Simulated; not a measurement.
Adsorption energy and surface dipole of F on the (100) surface of silicon (p(2x2) alternately buckled dimers; a constructed slab, bottom: monofluoride dimers), one in a cell of 60 Å², started at the site 'hollow Si-Si-Si-Si over Si at depth 3.0 Å #2', worked from the runs' numbers; total energies count from the potentials' own zero.

Level of theory: PBE (plane waves to 420 eV, PAW).

Slab: 37 atoms, 11.1 Å thick at the start with caps and adatoms under the adsorbate (thin: gaps and levels are the slab's own); k 3x3x1, smearing 0.01 eV, dipole-corrected; 16 atoms held, the rest relaxed; no symmetry held; spin-polarised, ending with about 0.3 μB a cell, a value that depends on the mesh; orders that need a larger cell were not tried, no spin-orbit, no U, no dispersion correction. The slab shows no gap over 0.04 eV on its mesh. At the end it is bonded to Si. In PBE it is, or lies within 0.03 eV of, the lowest of the starts that converged.

| quantity | value |
|---|---|
| slab with the adsorbate | -24386.697 eV |
| clean slab, same cell and mesh | -23576.741 eV |
| reference, ½ F2(g) | -805.593 eV |
| area of the cell | 59.84 Å² |
| change of the step from the bottom to the top vacuum level | 0.299 eV |

**Question.** What is the adsorption energy against this reference?

**Answer.** E(slab + adsorbate) − E(slab) − E(reference) = -4.36 eV, so in this state the adsorbate is more stable than in the reference, at a coverage of 1.67 a nm².

**Question.** What dipole does adsorption add to the slab along the outward normal (Helmholtz relation, ε₀ = 0.005526 e/(V·Å))?

**Answer.** p = −ε₀·A·ΔV = -0.099 e·Å = -0.47 D; its negative end points to the vacuum, which raises the vacuum level.
